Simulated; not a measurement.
Dielectric-response calculation of AlAgSe₂ (I-42d, 8 atoms in the cell) at several settings

```xyz
8
Lattice="-2.9780 2.9780 5.3750 2.9780 -2.9780 5.3750 2.9780 2.9780 -5.3750" Properties=species:S:1:pos:R:3 pbc="T T T"
Ag     0.0000     0.0000     0.0000
Ag     0.0000     2.9780     2.6875
Se     1.6081     1.4890     1.3437
Se     1.4890     4.3479    -1.3437
Se     1.3699     1.4890     6.7188
Se     1.4890    -1.3699     4.0312
Al     0.0000     0.0000     5.3750
Al     2.9780     0.0000     2.6875
```

Base: LDA (PW92), harder PAW files (source: dft) made with PBE. Its settings: basis.ecutwfc = 900 eV; kpoints.mp_grid.grid = 4 4 4; hamiltonian.xc = lda; hamiltonian.pseudopotentials = {kind: paw, source: dft}; scf.occupations.method = cold; scf.occupations.width = 0.05 eV. Starting volume 23.83 Å³ per atom.

Each line gives the change from the base single point and the result:

- kpoints.mp_grid.grid: 4 4 4 → 3 3 3; scf.occupations.method: cold → fixed; scf.occupations.width: 0.05 eV → default; dielectric: default → true: ε∞ at this k-point mesh, which may be far from converged in small-gap cells (xx, yy, zz) 7.34, 7.34, 6.84; Born charges at this mesh (mean of the diagonal, e) Ag 1.09, Ag 1.09, Se -1.81, Se -1.81, Se -1.81, Se -1.81, Al 2.53, Al 2.53.
- kpoints.mp_grid.grid: 4 4 4 → 2 2 2; scf.occupations.method: cold → fixed; scf.occupations.width: 0.05 eV → default; dielectric: default → true: ε∞ at this k-point mesh, which may be far from converged in small-gap cells (xx, yy, zz) 8.04, 8.04, 7.38; Born charges at this mesh (mean of the diagonal, e) Ag 1.06, Ag 1.06, Se -1.80, Se -1.80, Se -1.80, Se -1.80, Al 2.55, Al 2.55.

The starting cell comes from a database of published, mostly measured structures (it also holds non-ambient and calculated ones), without a prior relaxation at this level.

The response belongs to this unrelaxed cell, whose LDA gap is only about 0.8 eV. Both meshes are too coarse for a converged ε∞: its xx component still falls from 8.04 to 7.34 between 2 2 2 and 3 3 3.

Left out of this page: 1 run of the series stopped by limits of time or memory.

Keys are those of the program.
